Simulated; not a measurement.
A (111) superlattice of 5 double layers of BAs and 4 of GaN (both in the zinc blende type), in-plane lattice that of BAs; the cell holds B5As5Ga4N4 (GaN held in this type, which need not be the stable form). The layers are 13.9 Å (BAs) and 10.3 Å (GaN) thick, and the averaged potential energy of an electron has a slope of -4.8 MV/cm × e in BAs.

Level of theory: PBE (plane waves to 420 eV, PAW). No spin–orbit coupling. Its k-point mesh 9×9×1, Fermi–Dirac width 0.01 eV.

Problem. What slope would periodicity ask of GaN if the potential steps at the two interfaces cancelled, and what drop builds up across BAs?

Solution. The potential must return over a period, so the slope in GaN would be −(-4.8) × 13.9 / 10.3 = +6.5 MV/cm × e if the steps at the two interfaces cancelled. The supercell shows +10.1, so they don't cancel here: the two interfaces are unlike (Ga–As bonds at one, B–N bonds at the other), and the simple estimate is far too low. The drop across BAs is 0.67 eV.
